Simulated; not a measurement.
The starting structures come from a database of crystals and need not be the phases stable at ambient conditions.

Crystal: WS$_{2}$ (R3m, not sure to be the ambient phase, 3 atoms a cell, 17.4 Å³ an atom, 2 GPa at this level); both levels run on this one cell.

Complex bands along the normal of (001) by the program (plane waves, PAW, no spin-orbit coupling). r2SCAN gives a gap of 1.03 eV and a slowest mid-gap decay of 0.210 1/Å.

Task: What does PBE give on the same cell, and what does that do to the current through 2 nm?

Result: Gap 0.92 eV, κ = 0.200 1/Å. The mid-gap transmission through 2 nm changes by exp(2 × 20 × (0.210 − 0.200)) = a factor of 1.5 against r2SCAN.

The program is a first-principles code.
